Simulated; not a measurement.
# Pressure series in Cr2GaC

Base system: Cr₂GaC (space group P6_3/mmc, No. 194; non-magnetic; a cell from a computed database, its experimental status unchecked).

Space group P6₃/mmc (No. 194); a = b = 2.8316 Å, c = 12.3827 Å, α = β = 90.00°, γ = 120.00°

```
atom  site  symmetry       x       y       z
----  ----  --------  ------  ------  ------
Cr      4f       3m.  0.3333  0.6667  0.0850
Ga      2d      -6m2  0.6667  0.3333  0.2500
C       2a      -3m.  0.0000  0.0000  0.0000
```

Cell and atoms are relaxed at each pressure.

All numbers come from DFT with PBEsol, PAW potentials and a 420 eV plane-wave cutoff, scalar-relativistic without spin-orbit coupling.

```tsv
P (GPa)	V (Å³/atom)
-1.99	10.857
-0.99	10.801
0.30	10.732
0.70	10.711
1.49	10.669
3.00	10.594
5.00	10.499
7.50	10.387
10.00	10.282
```

Task: Fit a third-order Birch–Murnaghan equation of state.

Result: Least squares on P(V) = (3B₀/2)[(V₀/V)^(7/3) − (V₀/V)^(5/3)]·[1 + (3/4)(B₀′ − 4)((V₀/V)^(2/3) − 1)] gives V₀ = 10.75 Å³/atom, B₀ = 201 GPa and B₀′ = 5.3.

Load acts through the strain it causes; cell and atoms are relaxed under it. Whether these cells are dynamically stable was not tested. Competing high-pressure phases were not computed. Seeded moments were not kept for the base. The final runs are not spin-polarised. Cr2GaC has a high density of states at the Fermi level and may be magnetic at this level.
